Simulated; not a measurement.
Zr: energy against strain

Zr (hcp, P6_3/mmc, 23.402 Å³/atom at rest, c along z) under an equal strain ε in the (0001) plane with the normal axis free, as in a coherent film. PBE in a plane-wave DFT program (PAW, default set), 420 eV, 21×21×11 Γ-centred mesh, Fermi-Dirac smearing 0.10 eV; ions are relaxed within the symmetry of each cell.

Here s stands for strain and y for E less E0.

```
strain (%)  E less E0 (meV/atom)
----------  --------------------
-3.00                          ?
-1.50                       5.47
-1.00                       2.51
-0.50                       0.68
0.00                        0.00
0.50                        0.47
1.00                        2.08
1.50                        4.81
```

Q: Using a parabola, estimate the missing y at s = -3.00 from the other rows, showing the fit.

A: Least squares gives y = 0.005 - 0.2179·s + 2.2833·s². Residuals (row less fit): 0.001, 0.004, -0.005, -0.005, 0.003, 0.010, -0.006; standard error 0.007 (degrees of freedom: 4). Twice the quadratic coefficient over the volume, 2 × 2.2833 meV × 10⁴ × 0.1602 / 23.402 Å³, is twice the biaxial elastic modulus of this plane = 313 ± 0.4 GPa. At the withheld row, y = 0.005 - 0.2179 × (-3.0) + 2.2833 × (-3.0)² = 21.208 meV/atom. The calculation gives 20.82 meV/atom, 0.388 meV/atom below the prediction (1.9 % of the range of y in the table). The row lies outside the fitted rows, so this is an extrapolation. From the scatter of the fitted rows alone, a prediction at this place has a standard error of 0.027 meV/atom, so the miss is 14.4 times that.

One order more, fitted to all 13 runs of the series, follows each within 0.08, so the miss is the next term of a smooth law. In a metal these values are sensitive to mesh and smearing; energies are taken to zero smearing, stresses follow the free energy. Rows are the converged runs of the series near zero and its far end; series whose fitted rows scatter by over a few per cent of the range, as at a crossing or softening among them, aren't shown in this form. Most that stay on the fit to the last digits aren't either.
